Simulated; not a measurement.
**ZrS2: response to strain**

The reference is ZrS$_{2}$ in the CdI2 type structure (space group P-3m1, No. 164; layered, stacked along the Cartesian z axis).

```xyz
3
Lattice="3.5781 0.0000 0.0000 -1.7890 3.0987 0.0000 0.0000 0.0000 5.5401" Properties=species:S:1:pos:R:3 pbc="T T T"
Zr     0.0000     0.0000     0.0000
S      0.0000     2.0658     1.4667
S      1.7890     1.0329     4.0735
```

Cartesian axes are those of the cell as printed.

Strains are applied to the cell and any free atomic positions relax.

Level of theory: PBEsol-D3(BJ) (PAW, no spin-orbit coupling).

```csv
uniaxial strain ε_zz (%),band gap (eV)
0,0.29
0.5,0.32
1,0.35
1.5,?
2,0.42
2.5,0.44
3,0.48
```

Problem. Fit E_g = E₀ + Dε (ε in %) to the rows shown and predict the withheld row.

Solution. Least squares on the printed values gives E₀ = 0.29 eV, D = 62.9 meV per % of strain (largest residual 0.01 eV); this predicts 0.38 eV, and the run gives 0.38 eV, in agreement.

Semilocal Kohn–Sham gaps tend to fall short of experiment. Stability against distortions was not tested. The zero or small gap of ZrS2 can change with the level of theory.
